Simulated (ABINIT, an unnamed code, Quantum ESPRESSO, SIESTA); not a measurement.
## One structure in several programs: ZrN (Fm-3m, 2 atoms in the cell)

Self-consistent single point.

```
CELL_PARAMETERS angstrom
      0.00000     2.29427     2.29427
      2.29427     0.00000     2.29427
      2.29427     2.29427     0.00000
ATOMIC_POSITIONS crystal
  Zr 0.50000 0.50000 0.50000
  N  0.00000 0.00000 0.00000
```

All programs got the same cell, k-point mesh and kind of occupations (in the unnamed code's words: kpoints.mp_grid.grid = 10 10 10; scf.occupations.method = fermi_dirac; scf.occupations.width = 0.136 eV); potentials, basis and cutoffs are each program's usual ones.

| code | model | pressure (GPa) | k-points | cutoff |
|---|---|---|---|---|
| unnamed code | LDA (PW92), PAW files made with PBE | -10.93 | 47 | default |
| SIESTA | LDA PW92, numerical atomic orbitals DZP, PseudoDojo LDA standard norm-conserving potentials (rewritten from UPF to PSML) | -7.10 | 560 | grid 350 Ry |
| Quantum ESPRESSO | LDA (PZ), PSlibrary PAW (LDA, semicore) pseudopotentials | -10.25 | 47 | 55 Ry |
| ABINIT | LDA (PW92), PAW (JTH v2.0 LDA PAW) | -11.04 | 47 | 52 Ry |

The spread over the programs that give each value: pressure within 3.94 GPa.

The starting cell comes from a database of computed structures (which also holds hypothetical and non-ambient phases and stackings), without a prior relaxation at this level. On the unnamed code's run: In the base run, with a pressure of about -11 GPa the cell is away from its equilibrium volume at this level.

Task: Why do the programs differ, and what cannot be compared?

Result: Differences of this kind can come from the potentials, where these differ, and from what each basis and cutoff leave unconverged. The zero of total energies and Fermi levels follows the potentials and each program's conventions, so they are not compared here. SIESTA uses small atom-centred bases, whose incompleteness enters pressures, forces and empty levels differently from a plane-wave cutoff. The unnamed code's pressure is given at a fixed set of plane waves, as the other plane-wave codes print theirs; with its correction for the finite basis it is -10.63 GPa (the shift of 0.30 GPa shows how far the cutoff is from converged). The same LDA comes in different parametrisations, which differ slightly. The programs reduce the same mesh by symmetry to different extents, which changes the work and not the result. In the pressure, SIESTA (by 3.83) lies more than 1 GPa from the median of the plane-wave programs.

Left out of this page: GPAW, Elk and FLEUR (not drawn, or without a comparable value).

The unnamed code is an electronic-structure program.

Keys are those of the unnamed code.
